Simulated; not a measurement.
A junction of SrTiO3 and PbTiO3 (cubic perovskite type) with the (001) plane, the lattice of SrTiO3, an extra in-plane strain of -2 %, plain interfaces has a valence offset of +0.76 eV and a conduction offset of +0.05 eV (PbTiO3 less SrTiO3; cell of 4/4 layers).

Plane-wave PAW runs of the program at 420 eV without spin–orbit coupling: superlattices relaxed at PBE give the line-up of the potential, and HSE06 the edges of the strained bulks, on coarser meshes and at the points of PBE's edges. Conduction edges are the lowest valleys, and lattices are PBE's, which mostly lie over measured ones. Materials are held in the type named, stable or not, and perovskites are cubic and untilted by symmetry.

The pair is picked from cases where an offset moves by 0.05 eV or more; larger jumps than 0.2 eV per 1 % of strain, or 0.6 eV, are left out as doubtful line-ups.

Q: How do they change on going to an extra in-plane strain of +1 %, all else kept?

A: The valence offset moves by -0.23 eV to +0.53 eV, and the conduction offset stays within 0.05 eV, at +0.05 eV.
